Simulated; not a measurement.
Take RhSb in the zinc blende structure (space group F-43m, No. 216; a hypothetical phase, not in the database extracts checked; relaxed with 0.1 eV smearing) as the base.

```xyz
2
Lattice="0.0000 2.9527 2.9527 2.9527 0.0000 2.9527 2.9527 2.9527 0.0000" Properties=species:S:1:pos:R:3 pbc="T T T"
Sb     1.4763     1.4763     1.4763
Rh     0.0000     0.0000     0.0000
```

Cartesian axes are those of the cell as printed.

The values are results of PBE (PAW, no spin-orbit coupling), not measurements.

Before the change:

The band gap comes out as zero.

Modification: tensile biaxial strain of 1.04 % in the plane normal to [001], as in epitaxy on a mismatched substrate; the out-of-plane cell vector and the atoms relax.

### Question
Predict the new band gap, in-plane stress and ratio −ε⊥/ε∥.

### Answer
The band gap remains zero; the mean in-plane stress (compression positive) comes out as 0.0 GPa; the ratio −ε⊥/ε∥ comes out as 2.03.

Whether these cells are dynamically stable was not tested. All final runs are without spin polarisation.
